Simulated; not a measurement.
Start of a relaxation of zinc blende GaP, (110) cell, strained to Si -3.0% (held in plane at the lattice of Si strained by -3 %):

```
CELL_PARAMETERS angstrom
      3.75297     0.00000     0.00000
      0.00000     5.30333     0.00000
      0.00000     0.00000     3.99839
ATOMIC_POSITIONS crystal
  Ga 0.00000 0.00000 0.00000
  P  0.50000 0.25000 0.00000
  Ga 0.50000 0.50000 0.50000
  P  0.00000 0.75000 0.50000
```

These are PBE (plane waves to 420 eV, PAW) values and carry that method's errors. Spin–orbit coupling is left out. Its k-point mesh 8×6×8, Fermi–Dirac width 0.01 eV.

Held fixed: cell quantities a, b, angles; free forces relaxed under 0.01 eV/Å.

Problem. What does it relax into, and how much energy is released?

Solution. The energy falls by 0.030 eV, and the end has space group Imm2, which the start had and the run cannot lower.

```
CELL_PARAMETERS angstrom
      3.75297     0.00000     0.00000
      0.00000     5.30333     0.00000
      0.00000     0.00000     3.97874
ATOMIC_POSITIONS crystal
  Ga 0.00000 0.99538 0.00000
  P  0.50000 0.25462 0.00000
  Ga 0.50000 0.49538 0.50000
  P  0.00000 0.75462 0.50000
```
